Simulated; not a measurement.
Short convergence ladders for RbBi2 (Fd-3m, 6 atoms in the cell)

```
RbBi2
1.0
    0.00000     4.78699     4.78699
    4.78699     0.00000     4.78699
    4.78699     4.78699     0.00000
Rb Bi
2 4
Cartesian
  4.78699   4.78699   4.78699
  7.18049   7.18049   7.18049
  1.19675   3.59024   3.59024
  3.59024   3.59024   1.19675
  3.59024   1.19675   3.59024
  1.19675   1.19675   1.19675
```

Base method: LDA (PW92), default PAW files made with PBE (plane waves).

Base settings: basis.ecutwfc = 30.9 Ry; kpoints.mp_grid.grid = 6 6 6; hamiltonian.xc = lda; hamiltonian.pseudopotentials = {kind: paw} (the program's default PAW files); scf.occupations.method = fermi_dirac; scf.occupations.width = 0.0073 Ry.

Core times come from one kind of shared machine, to one figure; runs under 30 s give none.

**Zone-centre phonons against the cutoff**

In this ladder: phonons.method = dfpt.

The mesh stays at the base's, so the ladder's end is converged at best in this setting alone.

Frequencies are those of the unrelaxed cell, without the LO-TO term of polar crystals.

Only quantities that move along the ladder and can be compared are tabulated.

| basis.ecutwfc | highest zone-centre frequency (cm⁻¹) | lowest optical frequency (cm⁻¹) | core time / last (rough) |
|---|---|---|---|
| 15.4 Ry | 103.1 | 47.4 | 0.07 |
| 18.4 Ry | 76.9 | 51.2 | 0.09 |
| 21.7 Ry | 78.3 | 49.1 | 0.1 |
| 30.9 Ry | 79.5 | 49.4 | 0.3 |
| 46.3 Ry | 79.4 | 49.4 | 1 |

Coarsest basis.ecutwfc that holds the lowest optical frequency within 1 cm⁻¹ of the last step, with all finer ones: 21.7 Ry, at about 0.1 of the last step's time; the step before is off by 1.8 cm⁻¹.

Coarsest basis.ecutwfc that holds the highest zone-centre frequency within 1 cm⁻¹ of the last step, with all finer ones: 30.9 Ry, at about 0.3 of the last step's time; the step before is off by 1.1 cm⁻¹.

**The force threshold of a relaxation**

On RbBi2 (R3m, 6 atoms in the cell): one atom moved by 0.15 angstrom.

In this ladder: relax = atoms.

The mesh stays at the base's, so the ladder's end is converged at best in this setting alone.

Only quantities that move along the ladder and can be compared are tabulated.

| relax.f_tol | free energy less the last step's (meV/atom) | largest force left (eV/Å) | relaxation steps | core time / last (rough) |
|---|---|---|---|---|
| 0.2 eV/Å | 2.33 | 0.1836 | 2 | 0.5 |
| 0.05 eV/Å | 0.00 | 0.0070 | 3 | 0.6 |
| 0.02 eV/Å | 0.00 | 0.0070 | 3 | 0.5 |
| 0.005 eV/Å | 0.00 | 0.0071 | 4 | 0.7 |
| 0.001 eV/Å | 0.00 | 0.0004 | 4 | 1 |

In the row at 0.005 eV/Å the largest force left, 0.0071 eV/Å, is above the threshold set, so that row doesn't show forces converged to 0.005 eV/Å.

Coarsest relax.f_tol that holds the free energy within 0.05 meV/atom of the last step, with all finer ones: 0.05 eV/Å; the step before is off by 2.3 meV/atom.

Coarsest relax.f_tol that holds the largest force left within 0.02 eV/Å of the last step, with all finer ones: 0.05 eV/Å; the step before is off by 0.18 eV/Å.

On the base run: the starting cell comes from a database of computed structures (which also holds hypothetical and non-ambient phases and stackings), without a prior relaxation at this level. Its lattice was rescaled by up to half a per cent.

Keys are those of the program.
